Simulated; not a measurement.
Band offset of SrHfO3/SrSnO3 (001) on SrHfO3 by the potential line-up, from a (001) superlattice of 4 unit cells of SrHfO3 and 4 of SrSnO3 (both in the cubic perovskite type), in-plane lattice that of SrHfO3; the last plane of SrSnO3 is replaced by that of SrHfO3, so both interfaces are alike; the cell holds Sr8O24Hf5Sn3 (SrHfO3 and SrSnO3 held in this type, which need not be the stable form; untilted and non-polar, as the cell's symmetry holds it, where a distortion can lie lower). Offsets are the edge of SrSnO3 less that of SrHfO3.

Levels used, each named beside its values: PBE (plane waves to 420 eV, PAW); HSE06 (plane waves to 420 eV, PAW); HSE06 with spin-orbit coupling (plane waves to 420 eV, PAW). Geometries and values that name no level are of the first. Values not marked SOC have no spin–orbit coupling. Its k-point mesh 6×6×1, Fermi–Dirac width 0.01 eV. HSE06 ran on meshes of its own (4×4×1, 5×5×5); its edges and gaps are taken over the mesh and over extra points off it, mostly where PBE has its edges.

```csv
quantity (eV),SrHfO3,SrSnO3
valence edge over the bulk's mean potential (HSE06),4.007,2.769
conduction edge over the same (HSE06),9.317,5.226
```

In the superlattice the mean electrostatic potential energy in SrSnO3 lies +0.983 eV against that in SrHfO3 (PBE).

Problem. Work out the offsets and the type of alignment.

Solution. Valence: 2.769 − (4.007) + (+0.983) = -0.255 eV. Conduction: 5.226 − (9.317) + (+0.983) = -3.108 eV. The junction is type II (staggered).
